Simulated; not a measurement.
Consider a 40-atom cell of (Sr,Ba)TiO3 started in the perovskite structure, site fractions Sr 0.250, Ba 0.750, short-range order +0.11 in the first shell of the mixed sites (0 is random, a negative value favours unlike neighbours), space group P1 at the end. Its start:

```xyz
40
Lattice="8.0911 0.0124 0.0002 0.0124 8.0918 0.0004 0.0002 0.0004 8.0574" Properties=species:S:1:pos:R:3 pbc="T T T"
Ba     0.0418     0.0534     0.0115
Sr     0.0789     0.0994     4.0354
Ba     0.0478     4.0985     0.0027
Sr     0.0853     4.1449     4.0327
Ba     4.0895     0.0595     0.0107
Ba     4.0866     0.0578     4.0405
Ba     4.0958     4.1063     0.0014
Ba     4.0928     4.1040     4.0350
Ti     2.0899     2.1245     1.9886
Ti     2.0777     2.1231     5.9769
Ti     2.0885     6.1677     2.0937
Ti     2.0932     6.1715     6.0817
Ti     6.1824     2.1324     1.9999
Ti     6.1734     2.1261     5.9769
Ti     6.1847     6.1726     2.0920
Ti     6.1880     6.1790     6.0678
O      1.9764     2.0118     0.0525
O      1.9306     1.9937     4.0685
O      1.9811     6.0574    -0.0346
O      1.9350     6.0399     4.0064
O      6.0608     2.0071     0.0567
O      6.0720     1.9909     4.0667
O      6.0649     6.0556    -0.0357
O      6.0768     6.0350     4.0104
O      1.9406    -0.0531     2.0687
O      1.9435    -0.0525     6.0092
O      1.9513     3.9949     2.0647
O      1.9487     3.9905     6.0045
O      6.0690    -0.0560     2.0587
O      6.0680    -0.0495     6.0192
O      6.0714     3.9979     2.0538
O      6.0763     3.9899     6.0188
O     -0.0589     1.9895     2.0956
O     -0.0573     1.9839     6.0273
O     -0.0501     6.0272     2.0470
O     -0.0530     6.0350     5.9785
O      3.9591     2.0132     2.0566
O      3.9650     2.0114     6.0513
O      3.9665     6.0593     2.0232
O      3.9644     6.0593     6.0163
```

All values below come from PBE (plane waves to 420 eV, PAW). Scalar-relativistic, without spin–orbit coupling; the runs are not spin-polarised; PBE gaps are too small against experiment. Its k-point mesh 3×3×3, Fermi–Dirac width 0.01 eV.

Predict the alloy's volume, bond lengths and gap.


```
Quantity                                                                                                                                                                                                                   Value
----------------------------------------------  --------------------------------------------------------------------------------------------------------------------------------------------------------------------------------
volume per atom                                                                                                                                                                                                         13.10 Å³
Ba–O bonds                                                                                                                                                                          2.865 Å on average, from 2.758 to 3.049 (72)
Ba–Ti bonds                                                                                                                                                                         3.501 Å on average, from 3.427 to 3.597 (48)
O–Ti bonds                                                                                                                                                                          2.023 Å on average, from 1.843 to 2.264 (48)
O–Sr bonds                                                                                                                                                                          2.820 Å on average, from 2.656 to 3.079 (24)
check of the structure type                     not passed: over a tenth of the atoms count other neighbours than the ideal type within 1.2 times their shortest bond (scaled by covalent radii), so no mixing enthalpy is given
PBE gap over the mesh and listed points off it                                                                                                                                                                           2.30 eV
```
